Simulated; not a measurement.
```xyz
19
Lattice="3.8679 0.0000 0.0690 1.9339 3.3497 0.0351 1.4861 -1.1094 26.5301" Properties=species:S:1:pos:R:3 pbc="T T T"
Si     2.4756     0.8344     0.6558
Si     2.4538     0.8419     3.0559
Si     4.3734     1.9584     3.8729
Si     4.3263     1.9585     6.2443
Si     0.4442    -0.2748     6.9613
Si     0.4029    -0.2754     9.3327
Si     2.3229     0.8408    10.1561
Si     2.2772     0.8414    12.5274
Si     4.1963     1.9581    13.3478
Si     4.1475     1.9607    15.6873
Al     4.0919    -0.2750    18.9560
Al     6.0621     0.8431    16.8884
Al     5.9664     0.8410    22.4132
Al     4.0637     1.9579    20.5616
Al     3.9776     1.9583    26.0434
Al     4.0065    -0.2753    24.0095
Cu     4.1085     1.9585    18.0154
Cu     4.0474    -0.2755    21.4844
Cu     5.9257     0.8410    25.0043
```

The first 10 atoms are the substrate (Si), the rest the film (CuAl2-f).

Levels used, each named beside its values: PBE (plane waves to 420 eV, PAW); r2SCAN (plane waves to 500 eV, PAW). Geometries and values that name no level are of the first. No spin–orbit coupling; the runs are not spin-polarised; PBE gaps are too small against experiment. Its k-point mesh 9×9×1, Fermi–Dirac width 0.05 eV.

Q: Describe the bonding at the interfaces and give the barriers.

A: A periodic stack without vacuum, fluorite-like CuAl2 (1 1 1) on silicon (1 1 1) (a hypothetical film phase, as stable CuAl2 is tetragonal; film strained to the substrate, faces as cut): substrate slab Si10, film Al6Cu3, surface cells [[0, -1], [1, -1]] and [[0, -1], [1, -1]], film strained by -5.4 and -5.4 %, faces Si/Si and Al/Al as cut (like faces can put a slab off its formula).
```
Item                                                                                                              Value
------------------------------------------------------------------------------------------------------  ---------------
interface area                                                                                                  13.0 Å²
period                                                                                                          26.50 Å
gaps between the outermost planes at the two interfaces                                                 1.17 and 1.14 Å
Al–Si contacts across the interfaces within 1.22 times the sum of covalent radii                         6, mean 2.51 Å
Cu–Si contacts across the interfaces within 1.22 times the sum of covalent radii                         1, mean 2.33 Å
hole barrier (PBE, at the middle of a substrate layer that carries a field)                                     0.37 eV
electron barrier (PBE, at the middle of a substrate layer that carries a field)                                 0.24 eV
hole barrier (r2SCAN on the PBE geometry, at the middle of a substrate layer that carries a field)              0.47 eV
electron barrier (r2SCAN on the PBE geometry, at the middle of a substrate layer that carries a field)          0.33 eV
slope of the mean potential energy in the substrate                                                      -2.4 MV/cm × e
```
